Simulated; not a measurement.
# ZnGeP2: tensor shear ε_xz = +0.40 %

Start from ZnGeP2 in the chalcopyrite structure (space group I-42d, No. 122; a = 5.4999 Å, c = 10.8447 Å). Axes: x, y, z lie along a, b, c of the conventional cell.

It is then changed as follows: tensor shear ε_xz = +0.40 % (engineering shear γ = 0.0080); the atoms relax in the strained cell.

Calculations: DFT with PBE, PAW potentials and a 420 eV plane-wave cutoff, spin-orbit coupling left out. Γ-centred 9×9×9 mesh, Fermi–Dirac width 0.05 eV.

The volume per atom is still 20.50 Å³ and the space group goes from I-42d (No. 122) to C2 (No. 5). The shortest interatomic distance falls by 0.003 Å, from 2.360 Å to 2.357 Å and the energy stays essentially unchanged. The band gap shrinks by 0.046 eV to 1.10 eV (an upper bound: an edge found on the path is not a true extremum; the base alone) and the stress (xx, yy, zz, yz, xz, xy; compression positive) comes out as (0.01, 0.00, 0.00, 0.00, -0.50, 0.00) GPa.

Final structure:

```yaml
crystal:
  lattice:
    - [-2.72826, 2.74995, 5.41137]
    - [2.77164, -2.74995, 5.43337]
    - [2.72826, 2.74995, -5.41137]
  atoms:
    - { symbol: Zn, position: [0.00073, 0.00001, 0.00074] }
    - { symbol: Zn, position: [0.75073, 0.24999, 0.50071] }
    - { symbol: Ge, position: [0.50037, 0.49986, 0.00023] }
    - { symbol: Ge, position: [0.25037, 0.75014, 0.50052] }
    - { symbol: P, position: [0.87426, 0.87149, 0.49603] }
    - { symbol: P, position: [0.12787, 0.62500, 0.00287] }
    - { symbol: P, position: [0.37454, 0.37851, 0.50277] }
    - { symbol: P, position: [0.62113, 0.12500, 0.99613] }
```

Stability against distortions was not tested.
